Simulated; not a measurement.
Structures of equal composition on the (100) surface of rock-salt TiC: a layer of Mo, one atom over each C; a layer of Mo, one atom over each Ti. The slabs share one bottom face, and each structure is named by its start. These are constructed structures in small cells; real faces may alloy, dewet or reconstruct in larger ones, and not all known structures of the face are among them. Slabs of about 13 Å, Fermi-Dirac smearing of 0.1 eV. Bottom of the slabs: a bare face, its two planes held. Relaxed from the named starts with such symmetry as they have, on meshes of like density; energies extrapolated to zero smearing; spin only where a row says so; no spin-orbit coupling, no U. Brackets mark spin-polarised runs, whose order is one that fits the cell.

All values below come from PBE (plane waves to 420 eV, PAW).

Question: Put the candidates in order of energy per 1x1 cell, lowest first, for PBE.

Answer: a layer of Mo, one atom over each C (0.000 eV), a layer of Mo, one atom over each Ti (1.708 eV ; not a plain Mo layer after relaxation: the top plane's carbon moved outwards by about 2.7 Å, breaking from Ti and bonding to Mo)
